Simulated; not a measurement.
The reference is AlSb in the zinc blende structure (space group F-43m, No. 216; a = 6.157 Å). Axes: x, y, z lie along the cube axes.

Method: plane-wave PAW DFT at the PBEsol level (unnamed code 420 eV), no spin-orbit coupling.

Strains are applied to the cell and any free atomic positions relax; under biaxial strain the out-of-plane vector relaxes too; under stress the whole cell relaxes.

One change was made to it. Results:

```csv
quantity,base,after
smallest direct gap,1.47 eV,1.35 eV
band gap,1.14 eV,1.17 eV
energy relative to the base (free energy F),0 meV/atom,+1.2 meV/atom
```

Task: Which change produced these results?
(A) isotropic strain +0.54 %
(B) uniaxial stress, 3 GPa tension along x
(C) biaxial strain +2.75 %, plane normal [001], relaxed out of plane

Result: A, isotropic strain +0.54 %. For comparison, the band gap in the other runs: biaxial strain +2.75 %, plane normal [001], relaxed out of plane gives 0.78 eV; uniaxial stress, 3 GPa tension along x gives 0.92 eV.

With Sb present, leaving out spin-orbit coupling can change the band edges. Gaps are read on the SCF mesh and a high-symmetry path. Stability under load was not tested beyond the relaxation.
